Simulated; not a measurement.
Li2O (Fm-3m), PBEsol, rigid bands run with an electronic-structure code: N_c = 2.93e19 cm⁻³ at 300 K and an electron conductivity mass of 0.515 mₑ.

For 1e17 electrons per cm³ at 300 K, place the Fermi level, estimate the Seebeck coefficient of a parabolic band with constant τ, and give mobility and conductivity for τ = 10 fs.

The level lies k_BT ln(N_c/n) = 0.147 eV below the conduction-band minimum. S ≈ −(k_B/e)[ln(N_c/n) + 5/2] = -705 μV/K, against -705 μV/K from the full bands (mean over directions). μ = eτ/m = 34.2 cm²/(V·s) and σ = neμ = 0.547 S/cm. τ is assumed, not computed.

Band transport and this doping are assumed; polarons and phonon drag are left out. Spin-orbit coupling is left out.
